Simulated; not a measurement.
A structure of Rh 8H (hcccccch) (a stacking that need not occur in nature) off equilibrium:

```xyz
8
Lattice="2.7082 0.0000 0.0000 -1.3541 2.3454 0.0000 0.0000 0.0000 17.6900" Properties=species:S:1:pos:R:3 pbc="T T T"
Rh     0.0000     0.0000     0.0000
Rh     0.0000     3.1272     2.2113
Rh     0.0000     1.5636     4.4225
Rh     0.0000     0.0000     6.6338
Rh     0.0000     3.1272     8.8450
Rh     0.0000     1.5636    11.0563
Rh     0.0000     0.0000    13.2675
Rh     0.0000     3.1272    15.4788
```

All values below come from PBE (plane waves to 420 eV, PAW). No spin–orbit coupling. Its k-point mesh 21×21×3, Fermi–Dirac width 0.05 eV.

Question: What forces act on the atoms (eV/Å, in the order given), and what is the pressure?

Answer: 
```json
[
 {"atom": "Rh1", "Fx": "0.000", "Fy": "0.000", "Fz": "0.116"},
 {"atom": "Rh2", "Fx": "0.000", "Fy": "0.000", "Fz": "0.010"},
 {"atom": "Rh3", "Fx": "0.000", "Fy": "0.000", "Fz": "-0.043"},
 {"atom": "Rh4", "Fx": "0.000", "Fy": "0.000", "Fz": "0.004"},
 {"atom": "Rh5", "Fx": "0.000", "Fy": "0.000", "Fz": "-0.004"},
 {"atom": "Rh6", "Fx": "0.000", "Fy": "0.000", "Fz": "0.043"},
 {"atom": "Rh7", "Fx": "0.000", "Fy": "0.000", "Fz": "-0.010"},
 {"atom": "Rh8", "Fx": "0.000", "Fy": "0.000", "Fz": "-0.116"}
]
```

Pressure: 0.26 GPa.
